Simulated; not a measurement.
Structures of equal composition on the (000-1) surface of wurtzite AlN (N plane on top): 2x2 O adatom at H3; 2x2 O adatom at T4. The slabs share one bottom face, and each structure is named by its start. These are constructed structures in small cells; real faces may alloy, dewet or reconstruct in larger ones, and not all known structures of the face are among them. Slabs of about 13 Å with all that they carry, Fermi-Dirac smearing of 0.025 eV. Bottom of the slabs: H caps. Relaxed from the named starts with such symmetry as they have, on meshes of like density; energies extrapolated to zero smearing; no spin-orbit coupling, no U. Spin-polarised runs, if any, are marked in brackets, and their order is one that fits the cell; the others ran without spin. Where a second, spin-polarised start was run, the lower counts.

Host crystal: wurtzite AlN, with a band gap (PBE, scalar-relativistic without spin-orbit coupling).

The numbers are results of r2SCAN, at the PBE geometry (plane waves to 500 eV, PAW), not measurements.

Rank these by energy per 1x1 cell (lowest first), as r2SCAN, at the PBE geometry gives it.

2x2 O adatom at H3 (0.000 eV [spin, 3.0 μB a cell], no gap over 0.04 eV on the mesh), 2x2 O adatom at T4 (0.318 eV [spin, 0.8 μB a cell], no gap over 0.04 eV on the mesh)
